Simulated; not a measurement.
Start from ZnCu2SnS4 (space group I-4, No. 82; a = 5.317 Å, c = 10.643 Å). Axes: x, y, z lie along a, b, c of the conventional cell.

Method: LDA/PAW, scalar-relativistic without spin-orbit coupling.

One thing is altered: uniaxial strain ε_xx = +2.25 %, all other strain components held at zero; the atoms relax in the strained cell.

Problem. Predict the stress tensor and what it implies for the stiffness.

Solution. Stress of the strained cell less that of the base (GPa, compression positive):
```
  -2.50   -0.01    0.00
  -0.01   -1.55    0.00
   0.00    0.00   -1.55
```

Then −Δσ_ii/ε with ε = 0.0225 gives secant stiffness values (nonlinear terms included at this strain): C11 ≈ 111 GPa, C12 ≈ 69 GPa and C13 ≈ 69 GPa.

Whether these cells are dynamically stable was not tested. The final runs are not spin-polarised.
